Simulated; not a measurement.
**SnSe: 1 layer**

Take SnSe in the GeS type structure (space group Pnma, No. 62; a = 11.4923 Å, b = 4.1690 Å, c = 4.3846 Å; layered, stacked along the Cartesian x axis) as the base.

The change: a free-standing slab of 1 layer (2 atoms, 2 a layer) is cut normal to the stacking axis, with 15 Å of vacuum and the in-plane cell relaxed.

Level of theory: PBE-D3(BJ)/PAW, no spin-orbit coupling, earlier PAW set. Settings: 9×9×1 k-points, 0.05 eV Fermi–Dirac smearing, for the changed cell.

The shortest interatomic distance increases by 0.1016 Å, from 2.766 Å to 2.867 Å and the band gap grows by 0.28 eV, from 0.46 eV to 0.74 eV (an upper bound: an edge found on the path is not a true extremum; the base alone). The excess energy per area of both faces (slab less bulk energy over the cell's area: twice a surface energy) is 1.05 J/m² and the thickness between the outermost nuclei is 1.32 Å. The in-plane lattice parameter a drops by 0.568 Å (4.169 Å → 3.601 Å).

Slab and bulk use different k-meshes, which limits the precision of the excess energy. Stability against distortions was not tested. The D3 term's C6 switches between coordination references near this geometry, which can add small steps to energies.
